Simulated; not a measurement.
Consider a (110) superlattice of 5 layers of Ge and 3 of MgSe (both in the zinc blende type), in-plane lattice that of MgSe; the cell holds Ge10Mg3Se3 (MgSe held in this type, which need not be the stable form).

Calculation: PBE (plane waves to 420 eV, PAW). Spin–orbit coupling is left out; PBE gaps are too small against experiment. Its k-point mesh 7×5×2, Fermi–Dirac width 0.01 eV.

Q: Predict its period and gap.

A: 
```
Property                                                                              Result
---------------------------------------------------------------------  ---------------------
period                                                                               16.53 Å
in-plane lattice vector                                                              4.239 Å
strain of bulk Ge held on this lattice, in plane and along the normal  +4.06 %, then -1.42 %
PBE gap of the superlattice over the mesh and listed points off it                   0.05 eV
```
